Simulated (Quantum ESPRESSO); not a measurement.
A working Quantum ESPRESSO input for W3O8 (C2/m, 11 atoms in the cell) (DFT, PBEsol, plane waves, GBRV 1.5 ultrasoft (PBESOL) pseudopotentials):

```fortran
&control
  calculation = 'scf'
  prefix = 'W3O8'
  outdir = './work'
  pseudo_dir = './'
  tprnfor = .true.
  tstress = .true.
/
&system
  ibrav = 0
  nat = 11
  ntyp = 2
  ecutwfc = 40
  ecutrho = 320
  occupations = 'fixed'
  nbnd = 51
/
&electrons
  conv_thr = 1.0d-10
/
ATOMIC_SPECIES
W    183.8400  w_pbesol_v1.2.uspp.F.UPF
O     15.9990  o_pbesol_v1.2.uspp.F.UPF
CELL_PARAMETERS bohr
  10.7236061627    -5.6833437609     0.0000000000
  10.7236061627     5.6833437609     0.0000000000
  -3.4837308977     0.0000000000     8.8945081213
ATOMIC_POSITIONS angstrom
W    -0.9217555000    0.0000000000    2.3533855000
W     5.6746880000    1.2784865496    0.0000000000
W     5.6746880000   -1.2784865496    0.0000000000
O     4.2380287498    0.0000000000    0.2632497020
O     5.2678362502    0.0000000000    4.4435212980
O    10.0861870373    0.0000000000    0.4517558806
O    -0.5803220373    0.0000000000    4.2550151194
O     6.0135769157   -1.6393860696    1.8524909302
O     3.4922880843    1.6393860696    2.8542800698
O     3.4922880843   -1.6393860696    2.8542800698
O     6.0135769157    1.6393860696    1.8524909302
K_POINTS automatic
3 3 3  0 0 0
```

The run converged in 16 iterations: free energy E − TS -10003.9594 eV; top of the valence band (on the code's own zero) 7.05 eV; gap on the k-point mesh 0.72 eV; pressure -3.41 GPa; largest force (vector length) 0.415 eV/Å. Each of these slips is then made, one at a time:

(1)
```diff
-W    183.8400  w_pbesol_v1.2.uspp.F.UPF
+W    183.8400  w_pbe_v1.2.uspp.F.UPF
```

(2)
```diff
+  electron_maxstep = 5
```

Task: How does each altered input end?

Result: 
(1) Potentials made for another functional. The program stopped before any SCF iteration.
```
Error in routine set_dft_from_name (4):
conflicting values for igcx
```

(2) An iteration limit that is too low. The run ended unconverged after 5 iterations.

The starting cell comes from a database of computed structures (which also holds hypothetical and non-ambient phases and stackings), without a prior relaxation at this level. Its lattice was rescaled by a random factor within 2.5 % of one. Spin-orbit coupling is off. In the base run, with a pressure of about -3 GPa the cell is away from its equilibrium volume at this level.

Left out of this page: 3 runs of the series outside the window shown, repeating another row's setting, or not comparable; 1 run of the series unsound by tests on forces, stress, charge or solver warnings.
